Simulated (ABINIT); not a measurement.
Worked example: self-consistent single point of K2Se (Fm-3m, 3 atoms in the cell) in ABINIT.

Method: LDA (PW92), norm-conserving pseudopotentials (PseudoDojo nc-sr-04 LDA standard) (plane waves; ABINIT).

The change in words: lattice scaled by 0.98. Reference geometry:
```
CELL_PARAMETERS angstrom
      0.00000     3.83595     3.83595
      3.83595     0.00000     3.83595
      3.83595     3.83595     0.00000
ATOMIC_POSITIONS crystal
  K  0.25000 0.25000 0.25000
  K  0.75000 0.75000 0.75000
  Se 0.00000 0.00000 0.00000
```

Reference input (self-consistent single point, DFT, LDA (PW92), plane waves, norm-conserving pseudopotentials (PseudoDojo nc-sr-04 LDA standard)): pseudos = [K.upf, Se.upf]; ecut = 43 Ha; ixc = 7; occopt = 1; ngkpt = 8 8 8; nshiftk = 1; shiftk = 0 0 0; potentials = PseudoDojo nc-sr-04 LDA standard; nband = 21; kptopt = 1; nstep = 60; toldfe = 1e-09 Ha. This run's input differs from it in these lines:

```diff
@@ -5,5 +5,5 @@
 rprim
-        -0.0000000000    3.8359550000    3.8359550000
-         3.8359550000    0.0000000000    3.8359550000
-         3.8359550000    3.8359550000   -0.0000000000
+         0.0000000000    3.7592360000    3.7592360000
+         3.7592360000    0.0000000000    3.7592360000
+         3.7592360000    3.7592360000    0.0000000000
 natom 3
@@ -13,4 +13,4 @@
 xcart
-         1.9179775000    1.9179775000    1.9179775000
-         5.7539325000    5.7539325000    5.7539325000
+         1.8796180000    1.8796180000    1.8796180000
+         5.6388540000    5.6388540000    5.6388540000
          0.0000000000    0.0000000000    0.0000000000
```

The program printed (abridged):

```
--- !BeginCycle
solver: {iscf: 7, nstep: 60, nline: 4, wfoptalg: 0, }
tolerances: {toldfe: 1.00E-09, }
...

     iter   Etot(hartree)      deltaE(h)  residm     vres2
 ETOT  1  -178.01044192099    -1.780E+02 2.302E+00 2.660E+02
 ETOT  2  -180.94570388639    -2.935E+00 4.283E-02 2.536E+03
 ETOT  3  -181.07120199483    -1.255E-01 1.393E-02 9.627E+02
 ETOT  4  -181.14753521951    -7.633E-02 5.381E-03 2.459E+00
 ETOT  5  -181.14694424593     5.910E-04 3.846E-03 1.240E+01
   [... 3 lines left out ...]
 ETOT  9  -181.14791522982    -1.183E-07 4.409E-04 1.229E-04
 ETOT 10  -181.14791524010    -1.028E-08 2.060E-04 7.816E-08
 ETOT 11  -181.14791524012    -1.896E-11 1.169E-04 2.908E-09
 ETOT 12  -181.14791524012    -4.661E-12 6.343E-05 3.574E-10
 At SCF step   12, etot is converged :
  for the second time, diff in etot=  4.661E-12 < toldfe=  1.000E-09

 Cartesian components of stress tensor (hartree/bohr^3)
  sigma(1 1)=  1.74688906E-05  sigma(3 2)=  0.00000000E+00
  sigma(2 2)=  1.74688906E-05  sigma(3 1)=  0.00000000E+00
  sigma(3 3)=  1.74688906E-05  sigma(2 1)=  0.00000000E+00

 ----iterations are completed or convergence reached----

 reduced coordinates (array xred) for    3 atoms
       0.250000000000      0.250000000000      0.250000000000
       0.750000000000      0.750000000000      0.750000000000
       0.000000000000      0.000000000000      0.000000000000
 cartesian forces (eV/Angstrom) at end:
    1      0.00000000000000    -0.00000000000000     0.00000000000000
    2     -0.00000000000000     0.00000000000000    -0.00000000000000
   [... lines left out ...]
 Fermi (or HOMO) energy (hartree) =   0.05215   Average Vxc (hartree)=  -0.29653
   [... lines left out ...]
total_energy        : -1.81147915240120E+02
total_energy_eV     : -4.92928545703766E+03
band_energy         : -2.53765693549083E+01
...

-Cartesian components of stress tensor (GPa)         [Pressure= -5.1395E-01 GPa]
- sigma(1 1)=  5.13952420E-01  sigma(3 2)=  0.00000000E+00
- sigma(2 2)=  5.13952420E-01  sigma(3 1)=  0.00000000E+00
- sigma(3 3)=  5.13952420E-01  sigma(2 1)=  0.00000000E+00

 Calculation completed.
```

The run converged in 12 iterations. Against the reference run the free energy drops by 14.1 meV/atom, the pressure goes from -1.47 to -0.51 GPa and the gap on the mesh goes from 1.899 to 2.020 eV.

The starting cell comes from a database of computed structures (which also holds hypothetical and non-ambient phases and stackings), without a prior relaxation at this level. For this run, on top of that: lattice scaled by 0.98.

Cost on one core of a shared machine: roughly 2 min.
